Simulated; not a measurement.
A structure of (ZnS)3/(CdS)1 wurtzite (0001) superlattice on CdS (ZnS held in this type, which need not be the stable form) off equilibrium:

```
CELL_PARAMETERS angstrom
      4.19629     0.00000     0.00000
     -2.09815     3.63410     0.00000
      0.00000     0.00000    12.24693
ATOMIC_POSITIONS crystal
  Zn 0.33333 0.66667 0.00000
  S  0.33333 0.66667 0.18078
  Zn 0.66667 0.33333 0.24040
  S  0.66667 0.33333 0.42118
  Zn 0.33333 0.66667 0.48080
  S  0.33333 0.66667 0.66157
  Cd 0.66667 0.33333 0.73072
  S  0.66667 0.33333 0.94038
```

These are PBE (plane waves to 420 eV, PAW) values and carry that method's errors. Spin–orbit coupling is left out. Its k-point mesh 9×9×2, Fermi–Dirac width 0.01 eV.

**Question.** What forces act on the atoms (eV/Å, in the order given), and what is the pressure?

**Answer.** 
| atom | Fx | Fy | Fz |
|---|---|---|---|
| Zn1 | 0.000 | 0.000 | -1.020 |
| S2 | 0.000 | 0.000 | 1.018 |
| Zn3 | 0.000 | 0.000 | -1.030 |
| S4 | 0.000 | 0.000 | 1.029 |
| Zn5 | 0.000 | 0.000 | -1.000 |
| S6 | 0.000 | 0.000 | 0.798 |
| Cd7 | 0.000 | 0.000 | 0.294 |
| S8 | 0.000 | 0.000 | -0.089 |

Pressure: -2.53 GPa.
